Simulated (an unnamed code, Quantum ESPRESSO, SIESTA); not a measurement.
## One structure in several programs: TiN (Cm, 2 atoms in the cell)

Self-consistent single point, at a second geometry (atoms moved at random). First geometry:

```xyz
2
Lattice="0.0000 2.1414 2.1414 2.1414 0.0000 2.1414 2.1414 2.1414 0.0000" Properties=species:S:1:pos:R:3 pbc="T T T"
Ti     0.0000     0.0000     0.0000
N      2.1414     2.1414     2.1414
```

Second geometry:
```
TiN
1.0
    0.00000     2.14141     2.14141
    2.14141     0.00000     2.14141
    2.14141     2.14141     0.00000
Ti N
1 1
Direct
  0.99762   0.99559   0.00438
  0.50238   0.50441   0.49562
```

Shared settings, as the unnamed code writes them: kpoints.mp_grid.grid = 17 17 17; scf.occupations.method = fermi_dirac; scf.occupations.width = 0.0037 Ry. Potentials and cutoffs stand in the table.

```
code                                                                                                                                model  ΔF from the first geometry (meV/atom)  pressure (GPa)  largest force (eV/Å)       cutoff
----------------  -----------------------------------------------------------------------------------------------------------------------  -------------------------------------  --------------  --------------------  -----------
unnamed                                                                                                            PBE, default PAW files                                    2.1           -6.96                 0.275      30.9 Ry
Quantum ESPRESSO                                                                        PBE, SSSP 1.1.2 efficiency (PBE) pseudopotentials                                    2.1           -6.89                 0.275        50 Ry
SIESTA            GGA PBE, numerical atomic orbitals DZP, PseudoDojo PBE standard norm-conserving potentials (rewritten from UPF to PSML)                                    2.2           -8.15                 0.297  grid 300 Ry
```

On the unnamed code's run: spin polarisation is off; with an odd number of electrons in the cell that forces a metal, and a magnetic state may lie lower.

The spread over the programs that give each value: ΔF from the first geometry within 0.1 meV/atom; pressure within 1.26 GPa; largest force within 0.022 eV/Å.

SIESTA uses small atom-centred bases, whose incompleteness enters pressures, forces and empty levels differently from a plane-wave cutoff. The unnamed code's pressure is given at a fixed set of plane waves, as the other plane-wave codes print theirs; with its correction for the finite basis it is -6.49 GPa (the shift of 0.47 GPa shows how far the cutoff is from converged). In the pressure, SIESTA (by 1.22) lies more than 1 GPa from the median of the plane-wave programs.

The starting cell comes from a database of computed structures (which also holds hypothetical and non-ambient phases and stackings), without a prior relaxation at this level. Its lattice was rescaled by a random factor within 2.5 % of one. For this run, on top of that: atoms moved at random.

Keys are those of the unnamed code.
